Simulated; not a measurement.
The starting structures come from a database of crystals and need not be the phases stable at ambient conditions.

Here is the system:

```xyz
2
Lattice="3.4438 0.0000 0.0000 -1.7219 2.9824 0.0000 1.7219 -0.9941 2.8119" Properties=species:S:1:pos:R:3 pbc="T T T"
Be     0.0000     0.0000     0.0000
S      3.4438     0.0000     2.1089
```

Space group of this cell: F-43m, zinc blende. The cell is taken as given.

Calculation: r2SCAN (plane waves, PAW).

The current runs along the normal of the first two printed vectors; no spin-orbit coupling. Scaled by the factor s: the length along the current (ions clamped). The meshes follow the cell: 12×12×12 and 12×12 across at s = 0.97, 10×10×10 and 12×12 across at s = 1.00, 10×10×10 and 12×12 across at s = 1.03.

| s | mean pressure (GPa) | band gap (eV) |
|---|---|---|
| 0.97 | 3.2 | 3.43 |
| 1.00 | -0.1 | 3.59 |
| 1.03 | -2.7 | ? |

Task: Take the slope of the band gap against ln s from the two given rows, extrapolate to s = 1.03, and say what the run there gives.

Result: Slope = (3.43 − 3.59) / ln 0.97 = 5.25 eV. The line gives 3.59 + (5.25) × ln 1.03 = 3.75 eV. The run gives 3.60 eV, 0.15 eV under the line, 94 % of the predicted step.
